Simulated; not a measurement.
The reference is BaLiF₃ in the cubic perovskite structure (space group Pm-3m, No. 221; a = 3.9585 Å; a cell from a computed database, its experimental status unchecked). Axes: x, y, z lie along the cube axes.

One thing is altered: the cell is compressed by 4.81 % along y with no lateral relaxation, atoms relaxed at fixed cell.

Levels (PAW): PBEsol (420 eV, scalar-relativistic without spin-orbit coupling); r2SCAN (500 eV, no spin-orbit coupling); HSE06 (420 eV, spin-orbit coupling left out).

One geometry, relaxed with PBEsol, under each level:

| level | band gap | lowest conduction level above the VBM at special points | pressure |
|---|---|---|---|
| PBEsol | 6.38 eV | Γ 6.38 eV; X 7.97 eV; A 8.22 eV; Z 8.70 eV | 4.51 GPa |
| r2SCAN | ___ | ___ | ___ |
| HSE06 | 8.54 eV | Γ 8.54 eV; X 10.14 eV; A 10.49 eV | – |

Problem. Give the withheld r2SCAN results.

Solution. 
- r2SCAN, band gap: 7.21 eV
- r2SCAN, lowest conduction level above the VBM at special points: Γ 7.21 eV; X 8.76 eV; A 9.18 eV; Z 9.50 eV
- r2SCAN, pressure: 6.43 GPa

Single points use the geometry relaxed with PBEsol. Their cutoffs differ, which shifts pressures a little. The cells carry an imposed strain or load. Whether these cells are dynamically stable was not tested. Many cubic perovskites are stable only at high temperature; tilts and polar distortions were not tested. Labels are those of the standard path for the cell's own space group.
